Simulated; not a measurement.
Start from BeSe in the zinc blende structure (space group F-43m, No. 216; a = 5.178 Å). Axes: x, y, z lie along the cube axes.

Now apply this change: biaxial strain −1.67 %, plane normal [111], relaxed out of plane (Cartesian); in-plane vectors clamped, the third vector and the atoms free.

Computed with PBE, scalar-relativistic without spin-orbit coupling.

Problem. Give the band edges at the high-symmetry points of the new zone, measured from its valence-band maximum.

Solution. 
| point | valence edge (eV) | conduction edge (eV) |
|---|---|---|
| Γ | 0.00 | 4.25 |
| T | -1.02 | 4.49 |
| H₂ | -3.39 | 6.06 |
| H₀ | -3.39 | 6.06 |
| L | -1.15 | 4.24 |
| S₀ | -2.37 | 3.62 |
| S₂ | -2.37 | 3.62 |
| F | -2.65 | 2.54 |

The gap is 2.54 eV, indirect, Γ → F.

Gaps are Kohn–Sham eigenvalue differences; semilocal functionals usually give less than the measured gap. Stability against distortions was not tested. Labels are those of the standard path for the cell's own space group.
